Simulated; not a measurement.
**Stackings of SnS2 on SnS2**

Shifts are of the upper layer in fractions of its own cell; each row is held in its registry by symmetry or ends near it. The vacuum step is the top level less the bottom one. Sheets (SnS2 octahedral (1T)).

Values marked by level come from PBE+D3(BJ) (plane waves to 420 eV, PAW); PBE (plane waves to 420 eV, PAW); r2SCAN (plane waves to 500 eV, PAW). Geometries and values that name no level are of the first. Spin–orbit coupling is left out. A dipole correction is on.

```csv
registry and contact,space group,spacing (Å),energy over the lowest (meV/Å²),vacuum step (eV),PBE gap (eV)
"antiparallel, no shift; facing S atop S",P-6m2,3.65,7.6,0.00,1.47
"antiparallel, shifted by (1/3,2/3); facing atoms over hollows or bridges",P3m1,2.88,(withheld),-0.02,1.46
"parallel, no shift; facing atoms over hollows or bridges",P-3m1,2.87,0.0,0.00,1.53
"parallel, shifted by (1/3,2/3); facing atoms over hollows or bridges",P-3m1,2.98,1.5,0.00,1.35
"parallel, shifted by (2/3,1/3); facing S atop S",P-3m1,3.61,7.4,0.00,1.50
```

Q: Complete the blanks.

A: 
- antiparallel, shifted by (1/3,2/3); facing atoms over hollows or bridges, energy over the lowest (meV/Å²): 0.3
